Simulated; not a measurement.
A self-consistent single point of CuCl (P6_3mc, 4 atoms in the cell) with the unnamed code.

Computed with PBEsol, default PAW files made with PBE (plane waves; the unnamed code).

```
CELL_PARAMETERS angstrom
      3.78107     0.00000     0.00000
     -1.89054     3.27450     0.00000
      0.00000     0.00000     6.21719
ATOMIC_POSITIONS crystal
  Cu 0.66667 0.33333 0.87412
  Cu 0.33333 0.66667 0.37412
  Cl 0.66667 0.33333 0.50088
  Cl 0.33333 0.66667 0.00088
```

Reference input (self-consistent single point, DFT, HSE06, plane waves, default PAW files made with PBE): basis.ecutwfc = 420 eV; kpoints.mp_grid.grid = 6 6 3; hamiltonian.xc = hse06; hamiltonian.pseudopotentials = {kind: paw} (the program's default PAW files); scf.occupations.method = fixed. This run's input differs from it in these lines:

Unnamed-code input:
```diff
@@ -15,3 +15,3 @@
 hamiltonian:
-  xc: hse06
+  xc: pbesol
   pseudopotentials: { kind: paw }
```

Log, with long lists cut:

```
SCF iter   1: F=—  HF=-15300.622407 eV  |F-HF|=—  |Δ(HF+E_count)|=         —  Δρ=1.17e-2  dr2=6.72e-2  ethr=1.77e-3  ⟨swp⟩=5.1  Hψ=1635  notcnv=0  defer=52
all-band conjugate gradients solve this SCF's bands
preconditioner: auto → Resta (q_TF=auto, 2.556 Å⁻¹)
SCF iter   2: F=—  HF=-15300.614230 eV  |F-HF|=—  |Δ(HF+E_count)|=   8.18e-3  Δρ=7.04e-3  dr2=2.51e-2  ethr=1.29e-4  ⟨swp⟩=2.9  Hψ=941  notcnv=0  defer=54
   [... lines left out ...]
SCF iter   5: F=—  HF=-15300.604684 eV  |F-HF|=—  |Δ(HF+E_count)|=   8.70e-5  Δρ=1.62e-4  dr2=2.37e-5  ethr=4.92e-7  ⟨swp⟩=2.0  Hψ=644  notcnv=0  defer=51
SCF iter   6: F=—  HF=-15300.604700 eV  |F-HF|=—  |Δ(HF+E_count)|=   1.54e-5  Δρ=4.06e-5  dr2=1.12e-6  ethr=4.56e-8  ⟨swp⟩=2.0  Hψ=670  notcnv=0  defer=27
SCF iter   7: F=—  HF=-15300.604701 eV  |F-HF|=—  |Δ(HF+E_count)|=   1.24e-6  Δρ=3.33e-5  dr2=7.18e-7  ethr=2.16e-9  ⟨swp⟩=3.0  Hψ=776  notcnv=0  defer=27
SCF iter   8: F=-15300.604702 eV  HF=-15300.604701 eV  |F-HF|=3.68e-8  |Δ(HF+E_count)|=   4.96e-7  Δρ=5.28e-6  dr2=2.04e-8  ethr=1.92e-10  ⟨swp⟩=8.4  Hψ=2453  notcnv=0
SCF 1 converged in 8 iterations: F = -15300.604702 eV  dr2 = 2.04e-8
Free energy (F): -15300.604702 eV
Internal energy: -15300.604702 eV  (E = F + TS)
E sigma→0 (E₀):  -15300.604702 eV
Fermi energy:    7.630146 eV
--- Forces (eV/Å), atoms counted from 1 ---
  atom   1  Cu     0.00000000    -0.00000000    -0.02282787
  atom   2  Cu     0.00000000     0.00000000    -0.02282787
  atom   3  Cl    -0.00000000     0.00000000     0.02281299
  atom   4  Cl     0.00000000    -0.00000000     0.02281299
--- Stress (GPa, compression-positive) ---
       -2.171714      -0.000000      -0.000000
        0.000000      -2.171714       0.000000
        0.000000       0.000000      -2.232544
  P = ⅓ Tr σ = -2.1920 GPa (-21.920 kbar)
  The stress holds the Pulay correction. Without it, at fixed plane waves, as pw.x and ABINIT print it: P = -2.2443 GPa
```

The run converged in 8 iterations. Against the reference run the pressure goes from 2.60 to -2.19 GPa, the largest force moves little (0.021 to 0.023 eV/Å) and the gap on the mesh goes from 2.440 to 0.504 eV.

The starting cell comes from a database of computed structures (which also holds hypothetical and non-ambient phases and stackings), without a prior relaxation at this level. The unnamed code's pressure includes its estimate of the finite-basis (Pulay) stress.
